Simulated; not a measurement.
## What 7 layers does to hypothetical rock salt WGe

Take WGe in the rock salt structure (space group Fm-3m, No. 225; a = 5.0977 Å; a hypothetical phase, not in the database extracts checked) as the base. Axes: z lies along a cube axis; x and y of the slab's cell lie along the face diagonals of the cube.

Modification: a free-standing slab of 7 layers (14 atoms, 2 a layer) is cut normal to the z axis, with 15 Å of vacuum and the in-plane cell held at bulk.

Calculations: PBEsol (plane waves to 420 eV, PAW, no spin-orbit coupling). Γ-centred 13×13×1 mesh, Fermi–Dirac width 0.05 eV, for the changed cell.

- Layer's space group (with vacuum) = P4/mmm (No. 123)
- Shortest interatomic distance = 2.392 Å (base 2.549 Å)
- Band gap = zero (base zero)
- Thickness between the outermost nuclei = 17.50 Å

Final structure:

```
CELL_PARAMETERS angstrom
      3.60460     0.00000     0.00000
      0.00000     3.60460     0.00000
      0.00000     0.00000    30.29301
ATOMIC_POSITIONS crystal
  Ge 0.25000 0.75000 0.21108
  W  0.75000 0.25000 0.25151
  Ge 0.75000 0.25000 0.33665
  W  0.25000 0.75000 0.29787
  Ge 0.25000 0.75000 0.39325
  W  0.75000 0.25000 0.42105
  Ge 0.75000 0.25000 0.50000
  W  0.25000 0.75000 0.50000
  Ge 0.25000 0.75000 0.60675
  W  0.75000 0.25000 0.57895
  Ge 0.75000 0.25000 0.66335
  W  0.25000 0.75000 0.70213
  Ge 0.25000 0.75000 0.78892
  W  0.75000 0.25000 0.74849
```

The slab did not stay rock salt: atoms moved by up to 1.1 Å as it relaxed, the layers buckled strongly, and its energy per atom ended below that of the bulk base. The changes above therefore show a rebuilding of an unfavourable structure, not an ordinary surface relaxation. Whether these cells are dynamically stable was not tested. The final runs are not spin-polarised, so magnetism was not tested.

The program is a first-principles code.
